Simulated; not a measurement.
**C, pressure series**

Consider C in the graphite type structure (space group P6_3/mmc, No. 194; a = 2.465 Å, c = 6.729 Å; layered, stacked along the Cartesian z axis).

Cell and atoms are relaxed at each pressure.

The values are results of PBE-D3(BJ), without spin-orbit coupling, earlier PAW set, not measurements.

Candidates:
(a) pressure 0.3 GPa
(b) pressure 10 GPa
(c) pressure 3 GPa
(d) pressure 1.5 GPa

Before the change:

c/a ratio: 2.730

Order them by c/a ratio, lowest first.

(b) pressure 10 GPa (2.407), (c) pressure 3 GPa (2.575), (d) pressure 1.5 GPa (2.638), (a) pressure 0.3 GPa (2.709)

A case with no gap was solved on a k-mesh chosen for an insulator, which is coarse for it. Load acts through the strain it causes; cell and atoms are relaxed under it. Stability against distortions was not tested. No other phases were tried under pressure.
